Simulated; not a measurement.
Partial pair distribution functions of a relaxed model of amorphous Si24O49Cu2, broadened by 0.06 Å; density 2.32 g/cm³. Level of theory: PBE, scalar-relativistic without spin-orbit coupling (plane waves to 420 eV, PAW).

A CHGNet melt-quench gave the starting glass, which DFT then relaxed. O atoms were pushed apart under 1.9 Å during the dynamics, to hinder bonds among them. The hot cell started wider than the set density and was brought back towards it in steps. It is the lowest in DFT energy of 2 quenches. It is a model cell: composition and starting density were chosen by hand, and all elements were melted together. No dispersion term was used. Its density started from a set value of 2.34 and ended at 2.32 g/cm³. Cooling (nominally 320 K/ps over its main leg) ran many orders faster than in experiment, which tends to leave more defects and strain. A cell of this size samples the disorder only roughly. Volume and shape were free in the relaxation.

| r (Å) | g Si-O | g O-Cu | g Si-Si | g O-O |
|---|---|---|---|---|
| 1.35 | 0.00 | 0.00 | 0.00 | 0.00 |
| 1.45 | 0.29 | 0.00 | 0.00 | 0.00 |
| 1.55 | 7.32 | 0.00 | 0.00 | 0.00 |
| 1.65 | 16.23 | 0.22 | 0.00 | 0.00 |
| 1.75 | 3.61 | 2.71 | 0.00 | 0.00 |
| 1.85 | 0.10 | 3.88 | 0.00 | 0.00 |
| 1.95 | 0.00 | 2.99 | 0.00 | 0.00 |
| 2.05 | 0.00 | 0.77 | 0.00 | 0.00 |
| 2.15 | 0.00 | 0.02 | 0.01 | 0.00 |
| 2.25 | 0.00 | 0.00 | 0.24 | 0.03 |
| 2.35 | 0.00 | 0.00 | 0.55 | 0.18 |
| 2.45 | 0.00 | 0.00 | 0.30 | 0.46 |
| 2.55 | 0.00 | 0.03 | 0.11 | 3.18 |
| 2.65 | 0.03 | 0.55 | 0.54 | 5.87 |
| 2.75 | 0.07 | 0.64 | 0.64 | 4.02 |
| 2.85 | 0.09 | 0.08 | 0.67 | 1.17 |
| 2.95 | 0.21 | 0.54 | 2.25 | 0.59 |
| 3.05 | 0.11 | 1.11 | 4.68 | 0.44 |
| 3.15 | 0.23 | 1.14 | 4.10 | 0.55 |
| 3.25 | 0.60 | 0.67 | 1.47 | 0.48 |
| 3.35 | 0.88 | 1.02 | 0.09 | 0.48 |
| 3.45 | 1.07 | 0.60 | 0.05 | 0.49 |
| 3.55 | 1.43 | 1.77 | 0.17 | 0.59 |
| 3.65 | 1.39 | 2.96 | 0.07 | 0.84 |
| 3.75 | 1.33 | 1.72 | 0.21 | 0.76 |
| 3.85 | 1.50 | 0.62 | 0.26 | 0.68 |
| 3.95 | 1.63 | 0.54 | 0.40 | 0.67 |
| 4.05 | 1.79 | 1.43 | 0.68 | 0.70 |
| 4.15 | 1.98 | 1.79 | 0.94 | 0.65 |
| 4.25 | 1.68 | 1.55 | 1.14 | 0.73 |
| 4.35 | 1.38 | 1.36 | 0.94 | 0.81 |
| 4.45 | 0.89 | 1.40 | 0.69 | 1.11 |
| 4.55 | 0.51 | 0.66 | 0.71 | 1.31 |
| 4.65 | 0.57 | 0.47 | 0.85 | 1.10 |
| 4.75 | 0.64 | 0.66 | 1.04 | 1.09 |
| 4.85 | 0.71 | 0.73 | 1.20 | 1.20 |
| 4.95 | 0.59 | 0.37 | 1.43 | 1.51 |
| 5.05 | 0.63 | 0.42 | 1.08 | 1.38 |
| 5.15 | 0.89 | 1.17 | 1.17 | 1.44 |

Within 1.92 Å each Si has 4.00 O neighbours on average.
